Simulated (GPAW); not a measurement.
Input and output of a self-consistent single point for InAgTe2 (I-42d, 8 atoms in the cell) (GPAW).

Method of the run: PBE, GPAW PAW datasets PBE (gpaw-data 1.0.1) (plane waves; GPAW).

```
CELL_PARAMETERS angstrom
     -3.22256     3.22256     6.37374
      3.22256    -3.22256     6.37374
      3.22256     3.22256    -6.37374
ATOMIC_POSITIONS crystal
  In 0.50000 0.50000 0.00000
  In 0.25000 0.75000 0.50000
  Ag 0.00000 0.00000 0.00000
  Ag 0.75000 0.25000 0.50000
  Te 0.37500 0.37135 0.49635
  Te 0.62865 0.12500 0.00365
  Te 0.87500 0.87865 0.50365
  Te 0.12135 0.62500 0.99635
```

Reference input (self-consistent single point, DFT PBE, plane waves, GPAW PAW datasets PBE (gpaw-data 1.0.1)): mode = pw; ecut = 600 eV; xc = PBE; kpts = 5 5 5; mesh shift (steps) = 0 0 0; occupations.name = methfessel-paxton; occupations.width = 0.136 eV; occupations.order = 1; nbands = -4; convergence.bands = -2; symmetry.symmorphic = false; symmetry.tolerance = 0.0005. This run's input differs from it in these lines:

```diff
@@ -21,5 +21,4 @@
             kpts=(5, 5, 5),
-            occupations={'name': 'methfessel-paxton', 'width': 0.136, 'order': 1},
-            nbands=-4,
-            convergence={'bands': -2},
+            occupations={'name': 'methfessel-paxton', 'width': 0.1, 'order': 1},
+            nbands=-12,
             symmetry={'symmorphic': False, 'tolerance': 0.0005},
```

Output, abridged:

```
     iter     time        total  log10-change:
                         energy   eigst   dens
iter:   1 --:--:--   -26.942411
iter:   2 --:--:--   -26.845007   -1.53  -1.38
iter:   3 --:--:--   -26.502493   -1.45  -1.40
iter:   4 --:--:--   -26.531624   -2.63  -1.71
iter:   5 --:--:--   -26.651771   -1.59  -1.78
iter:   6 --:--:--   -26.412684   -2.44  -2.16
iter:   7 --:--:--   -26.393215   -2.90  -2.43
iter:   8 --:--:--   -26.391857c  -4.13  -2.72
iter:   9 --:--:--   -26.391578c  -5.23  -2.90
iter:  10 --:--:--   -26.391583c  -4.97  -3.02
iter:  11 --:--:--   -26.391532c  -5.96  -3.41
iter:  12 --:--:--   -26.391554c  -6.56  -3.49
iter:  13 --:--:--   -26.391507c  -6.22  -3.52
iter:  14 --:--:--   -26.391510c  -5.92  -3.57
iter:  15 --:--:--   -26.391507c  -6.11  -3.63
iter:  16 --:--:--   -26.391503c  -7.01  -4.28c
iter:  17 --:--:--   -26.391503c  -7.81c -4.47c
Converged after 17 iterations.

Dipole moment: (0.958340, -0.958340, 0.000006) |e|*Ang

Energy contributions relative to reference atoms: (reference = -1348309.225763)

Kinetic:        +68.424505
Potential:      -67.089750
External:        +0.000000
XC:             -28.915088
Entropy (-ST):   +0.000311
Local:           +1.188622
SIC:             +0.000000
--------------------------
Free energy:    -26.391400
Extrapolated:   -26.391503

Showing only first 2 kpts
 Kpt  Band  Eigenvalues  Occupancy
  0    40      4.27923    2.05519
  0    41      4.35896    1.92250
  0    42      4.57444   -0.05955
  0    43      6.34709   -0.00000

  1    40      3.82344    2.00000
  1    41      4.17117    2.00159
  1    42      5.67348   -0.00000
  1    43      6.38222   -0.00000

Fermi level: 4.42936

Gap: 0.215 eV
Transition (v -> c):
   [... lines left out ...]
  2 Ag    0.00000    0.00000    0.00000
  3 Ag    0.00000    0.00000    0.00000
  4 Te   -0.15944    0.00000    0.00000
  5 Te   -0.00000    0.15944    0.00000
  6 Te    0.15944    0.00000    0.00000
  7 Te    0.00000   -0.15944    0.00000

Stress tensor:
    -0.013767    -0.000000    -0.000000
    -0.000000    -0.013767     0.000000
    -0.000000     0.000000    -0.013344
Stress (GPa, Voigt): [-2.2057 -2.2057 -2.1379  0.     -0.     -0.    ]
```

The run converged in 17 iterations. GPAW prints stress with tension positive. Against the reference run the free energy hardly moves (within 1 meV/atom), the pressure stays at 2.18 GPa and the largest force goes from 0.148 to 0.159 eV/Å.

The starting cell comes from a database of computed structures (which also holds hypothetical and non-ambient phases and stackings), without a prior relaxation at this level. Its lattice was rescaled by a random factor within 2.5 % of one. Spin-orbit coupling is off. The log's line on a gap gives a spacing of levels on this mesh, which the program prints for metals too.

Cost on one core of a shared machine: roughly 3 min.
